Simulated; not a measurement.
# SrTe: response to strain

The parent structure is SrTe in the rock salt structure (space group Fm-3m, No. 225; a = 6.719 Å). Axes: x, y, z lie along the cube axes.

Strains are applied to the cell and any free atomic positions relax; under biaxial strain the out-of-plane vector relaxes too.

Calculations: DFT with PBE, PAW potentials and a 420 eV plane-wave cutoff, scalar-relativistic without spin-orbit coupling.

```json
[
 {"variant": "biaxial strain −3.00 %, plane normal [001], relaxed out of plane", "gap character": "indirect, Γ → X", "out-of-plane strain": "+0.89 %"},
 {"variant": "biaxial strain −2.50 %, plane normal [001], relaxed out of plane", "gap character": "indirect, Γ → X", "out-of-plane strain": "+0.74 %"},
 {"variant": "biaxial strain −2.00 %, plane normal [001], relaxed out of plane", "gap character": "indirect, Γ → X", "out-of-plane strain": "+0.59 %"},
 {"variant": "biaxial strain −1.50 %, plane normal [001], relaxed out of plane", "gap character": "indirect, Γ → X", "out-of-plane strain": "+0.44 %"},
 {"variant": "biaxial strain −1.00 %, plane normal [001], relaxed out of plane", "gap character": "indirect, Γ → X", "out-of-plane strain": "+0.29 %"},
 {"variant": "biaxial strain +0.50 %, plane normal [001], relaxed out of plane", "gap character": "indirect, Γ → M", "out-of-plane strain": "-0.16 %"},
 {"variant": "biaxial strain +1.00 %, plane normal [001], relaxed out of plane", "gap character": "indirect, Γ → M", "out-of-plane strain": "-0.30 %"},
 {"variant": "biaxial strain +1.50 %, plane normal [001], relaxed out of plane", "gap character": "indirect, Γ → M", "out-of-plane strain": "-0.45 %"},
 {"variant": "biaxial strain +2.00 %, plane normal [001], relaxed out of plane", "gap character": "indirect, Γ → M", "out-of-plane strain": "-0.59 %"}
]
```

Spin-orbit coupling, missing from the scalar runs, can matter with Te. No phonon test of stability was made. Labels are those of the standard path for the cell's own space group.
